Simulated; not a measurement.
Formation energy of the bound charge states of C on the B site in zinc-blende BN (start: the B site; 64-site cell, 2×2×2 shifted sampling) against the Fermi level, B-rich (Δμ(B) = 0.00 eV, Δμ(C) = -0.53 eV, bounded by B13C2 (R-3m); only phases computed here count, gases as isolated molecules at 0 K). Method: PBE, PAW (plane waves to 420 eV).

Set-up: 64-site cell; 2×2×2 shifted k-points; host gap 4.46 eV; charged states image-corrected; energies good to tenths of an eV.

| E_F − E_VBM (eV) | q = +1 | q = 0 | q = −1 |
|---|---|---|---|
| 0.00 | 2.81 | 7.14 | 11.36 |
| 0.56 | 3.37 | 7.14 | 10.81 |
| 1.12 | 3.93 | 7.14 | 10.25 |
| 1.67 | 4.49 | 7.14 | 9.69 |
| 2.23 | 5.05 | 7.14 | 9.13 |
| 2.79 | 5.60 | 7.14 | 8.58 |
| 3.35 | 6.16 | 7.14 | 8.02 |
| 3.90 | 6.72 | 7.14 | 7.46 |
| 4.46 | 7.28 | 7.14 | 6.90 |

Crossings of the lowest lines: (+1/−1) at 4.28 eV.
